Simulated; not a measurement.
Where the default PAW files enter, the runs use the earlier of the program's two default sets.

Given:

```
AlN
1.0
    3.08864     0.00000     0.00000
    0.00000     3.08864     0.00000
    1.54432     1.54432     2.18399
Al N
1 1
Direct
  0.00000   0.00000   0.00000
  0.25000   0.75000   0.50000
```

Space group of this cell: F-43m, zinc blende. The cell is taken as given.

These are r2SCAN (plane waves, PAW) values and carry that method's errors.

The current runs along the normal of the first two printed vectors; no spin-orbit coupling. Scaled by the factor s: all lengths (ions clamped). Meshes 14×14×14 and 10×10 across the current in all rows.

```
s     mean pressure (GPa)  slowest mid-gap decay constant κ (1/Å)
----  -------------------  --------------------------------------
0.98                 14.6                                   0.326
1.00                  0.2                                   0.304
1.02                -11.0                                       ?
```

### Question
Take the slope of the slowest mid-gap decay constant κ against ln s from the two given rows, extrapolate to s = 1.02, and say what the run there gives.

### Answer
Slope = (0.326 − 0.304) / ln 0.98 = -1.09 1/Å. The line gives 0.304 + (-1.09) × ln 1.02 = 0.282 1/Å. The run gives 0.280 1/Å, 0.002 1/Å under the line, 11 % of the predicted step.
